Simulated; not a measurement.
## HgBr (I4/mmm, No. 139)

Computed with r²SCAN+rVV10 (plane waves, PAW).

Cell: relaxed at this level.

| Item | Result |
|---|---|
| lattice energy | 163 kJ/mol |
| volume per molecule | 119.44 Å³ |

Spin–orbit coupling is not included; it can shift volumes and moduli of such heavy elements.

Computed values are for the static lattice.

It cost roughly 12 core-minutes of CPU time.
